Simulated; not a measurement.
# MgTe: point defects

The reference is an 8-atom supercell of MgTe in the wurtzite structure (space group P6_3mc, No. 186; a = 4.561 Å, c = 7.413 Å) at its relaxed geometry.

One neutral defect a cell, atoms relaxed at fixed cell.

Method: PBEsol, scalar-relativistic without spin-orbit coupling, earlier PAW set.

```tsv
case	largest displacement of a host atom from its site in the perfect cell	pressure
perfect supercell	–	0.0 GPa
Te interstitial (started 2.79 Å from the nearest host atom)	1.25 Å	3.3 GPa
Mg on a Te site (antisite), symmetric start	0.98 Å	-1.5 GPa
O on a Te site, symmetric start	0.76 Å	-5.8 GPa
H interstitial (started 2.91 Å from the nearest host atom)	0.26 Å	0.1 GPa
```

The magnetic state is the one reached from the starting moments; the real material's order can differ, and small cells can't hold many antiferromagnetic ones. In so small a cell the defect repeats every few ångströms: this is an ordered compound, not a dilute defect. The mesh was chosen for an insulator and is coarse for the gapless case. Defects with a symmetric start kept the site's symmetry and may sit on a saddle; the others started slightly shaken. Seeded moments were not kept for Te interstitial (started 2.79 Å from the nearest host atom), Mg on a Te site (antisite) and O on a Te site.
